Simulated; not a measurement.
Cell and atoms of amorphous In9Ga9Zn9O41Ta2: The frame is taken from the quench, at a set temperature of 300 K (mean kinetic temperature of the stretch 313 K), run with the CHGNet potential and a short-range wall. O atoms were pushed apart under 1.9 Å during the dynamics, to hinder bonds among them. The volume is set by the preparation, not predicted. It is a model cell: composition and starting density were chosen by hand, and all elements were melted together. The stretch lasted under a few ps.

```xyz
70
Lattice="9.6089 0.0000 0.0000 0.0000 9.6089 0.0000 0.0000 0.0000 9.6089" Properties=species:S:1:pos:R:3 pbc="T T T"
In     4.5055     5.9869     3.0805
In     3.4662     2.6302     1.8578
In     7.2991     3.7730     0.1733
In     1.0948     4.8112     2.5697
In     4.9908     1.2110     7.9203
In     2.2162     5.8431     5.5496
In     6.7387     3.1147     3.8775
In     0.4837     5.6600     8.7103
In     3.8714     8.7821     1.0901
Ga     9.3146     7.9502     7.0170
Ga     3.8786     4.9138     9.5071
Ga     7.7222     6.1575     3.9158
Ga     5.4552     4.7832     6.6593
Ga     3.4978     3.1500     5.2939
Ga     8.8414     4.3882     6.0629
Ga     9.4039     1.5590     1.9343
Ga     5.2611     7.8038     5.9412
Ga     8.5568     1.5062     7.5991
Zn     6.7514     0.7056     1.0509
Zn     8.7003     7.6810     1.4281
Zn     4.8168     0.4016     3.6447
Zn     0.8991     2.0896     4.7581
Zn     2.1750     2.2050     8.1292
Zn     1.0693     9.4259     9.4795
Zn     2.7981     9.4980     5.9902
Zn     7.8820     9.2487     4.6642
Zn     3.0041     7.3977     8.2112
O      1.1691     2.7520     2.0096
O      1.9084     3.8243     4.5929
O      4.2126     5.1561     5.2198
O      5.9258     9.0514     9.2033
O      8.8092     7.8343     3.4812
O      2.3723     1.8133     6.1904
O      6.4110     5.1120     3.0036
O      0.0574     5.8612     1.1111
O      0.2611     5.8707     6.4416
O      3.2740     0.1076     8.5237
O      8.6779     0.0767     1.0089
O      7.0352     1.8186     8.6889
O      8.6343     4.1447     8.1956
O      0.1974     0.7954     3.6276
O      0.9006     7.7533     8.4214
O      6.8575     1.0601     3.9096
O      4.3050     6.9680     9.5920
O      4.4627     2.6960     3.7649
O      2.5710     5.3473     8.0972
O      5.7560     5.0527     9.2628
O      4.9340     9.5925     5.9853
O      9.0952     2.4841     6.0279
O      3.6035     3.0146     9.3418
O      4.7933     0.9699     1.6091
O      8.0126     7.0681     8.1043
O      0.4605     1.3823     8.6184
O      9.1506     4.8794     4.0116
O      0.9424     8.4050     5.5400
O      2.7364     9.5300     3.9891
O      3.3200     7.5129     6.1291
O      6.6936     7.4035     4.8338
O      3.2451     4.8002     1.8316
O      4.7946     8.0245     2.7929
O      5.4907     6.5462     7.2685
O      1.7405     8.6940     1.5015
O      7.8368     2.5540     1.8100
O      4.7009     3.1292     6.8300
O      7.0003     6.8819     1.1685
O      8.2928     9.5077     6.6835
O      1.9946     6.6238     3.5661
O      7.0231     4.4944     5.6137
Ta     1.2982     8.4952     3.6156
Ta     6.3623     7.2181     9.0563
```

Level of theory: PBE, scalar-relativistic without spin-orbit coupling (plane waves to 420 eV, PAW). Sampling: the zone centre alone; Fermi-Dirac width 0.02 eV; no spin polarisation.

**Question.** What static pressure (without the ions' kinetic part) does the frame have on this sampling and cutoff?

**Answer.** -0.17 GPa

**Question.** Give the forces on the atoms.

**Answer.** 
```csv
atom,Fx,Fy,Fz
In1,0.34,0.65,0.60
In2,-0.82,-0.20,-0.06
In3,0.80,-0.16,-0.64
In4,-0.21,0.29,0.62
In5,0.90,-0.22,-0.32
In6,-0.85,0.07,0.70
In7,0.01,0.05,-0.28
In8,-0.57,-0.66,-0.26
In9,-0.41,-0.45,-0.77
Ga10,-0.25,0.47,-1.01
Ga11,-0.70,0.43,-0.50
Ga12,0.27,0.28,-0.25
Ga13,0.87,0.76,-0.49
Ga14,0.61,-0.25,0.35
Ga15,-0.24,-1.37,0.37
Ga16,-0.19,-1.11,0.39
Ga17,-0.29,-0.45,-0.68
Ga18,0.12,0.39,-0.94
Zn19,0.60,0.14,-0.32
Zn20,0.62,0.30,0.46
Zn21,1.02,-0.08,0.81
Zn22,0.10,0.42,0.77
Zn23,-0.11,-0.32,0.22
Zn24,-0.47,-0.13,-0.09
Zn25,0.16,-0.33,0.80
Zn26,0.04,0.09,0.16
Zn27,-0.44,0.47,-1.36
O28,1.73,0.31,-0.61
O29,-0.23,0.70,-0.23
O30,0.05,-0.45,-0.81
O31,0.09,0.02,-0.12
O32,0.90,-0.43,-0.63
O33,0.48,-0.16,0.12
O34,0.00,-1.06,-0.09
O35,-0.02,0.09,-0.05
O36,0.52,0.63,0.41
O37,-0.45,-0.10,0.53
O38,-0.20,-0.48,0.15
O39,-1.19,0.51,-0.06
O40,0.47,0.28,0.35
O41,-0.10,-1.43,-0.71
O42,1.26,0.34,0.18
O43,-1.13,-0.06,-0.33
O44,-1.01,0.12,0.57
O45,0.36,-0.68,-0.33
O46,0.03,-0.12,0.74
O47,0.38,-0.97,-0.23
O48,0.16,1.18,0.35
O49,-0.70,1.25,0.32
O50,-0.34,-0.62,0.32
O51,0.13,0.51,0.24
O52,-0.43,0.14,0.30
O53,1.09,0.67,0.36
O54,-1.58,0.04,0.47
O55,-0.37,0.10,-0.30
O56,1.88,1.08,-0.50
O57,0.30,0.79,0.83
O58,-0.21,0.62,0.53
O59,0.64,0.06,-0.80
O60,-0.26,-0.10,0.33
O61,0.49,-0.27,0.71
O62,0.27,0.14,1.34
O63,-1.29,1.14,-0.11
O64,-0.02,-0.76,-0.05
O65,-0.34,0.28,-0.98
O66,-0.12,-0.80,-0.39
O67,0.07,0.45,-0.30
O68,-0.34,-0.19,0.14
Ta69,-2.36,-0.50,-0.44
Ta70,0.48,-1.32,0.46
```
(forces in eV/Å)
